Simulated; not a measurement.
Cost and accuracy: interaction energy of the frozen layers of germanene on germanene (AA stacking, each facing atom in line with an outer atom of the other sheet; germanene a predicted or substrate-bound sheet, here free), by plane-wave cutoff

Single points on one relaxed geometry. Cost is the processor time of all runs that the value needs, as a ratio to the cheapest row; the runs were made on one class of machine, shared with other work, so the ratios are rough and given to one figure. The usual setting is 420 eV.

Level: PBE+D3(BJ), plane waves and PAW. No spin–orbit coupling.

Settings tried: 260 eV; 320 eV; 370 eV; 420 eV; 520 eV; 650 eV. The reference row is 650 eV, with -92.71 meV/Å².

Estimate the value and relative cost of each setting, and say which suffices for 0.10 meV/Å².


| setting | relative cost | interaction energy of the frozen layers (meV/Å²) |
|---|---|---|
| 260 eV | 1 | -92.97 |
| 320 eV | 1 | -92.74 |
| 370 eV | 2 | -92.67 |
| 420 eV | 2 | -92.70 |
| 520 eV | 3 | -92.71 |
| 650 eV | 4 | -92.71 |

Every row stays within 0.10 meV/Å² of the reference from 320 eV on (miss -0.03 meV/Å²), at a relative cost of 1 against 4.
